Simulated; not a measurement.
A. zinc blende AlAs
B. ZnSe (zinc blende, F-43m)
C. zinc blende GaAs
D. GaP (zinc blende, F-43m)

Unless called populations, κ holds the coherence term between modes besides the Boltzmann populations.

Problem. Rank these crystals by direction-averaged lattice thermal conductivity at 300 K, highest first (the phonon Boltzmann equation with three-phonon and isotope scattering, PBEsol).

Solution. D (130 W/(m K)), A (84 W/(m K)), C (41 W/(m K)), B (22 W/(m K))

 Spin-orbit coupling is not included.

The result is for a perfect infinite crystal and omits four-phonon processes.

The PAW data sets were generated under PBE and serve the other functionals too.
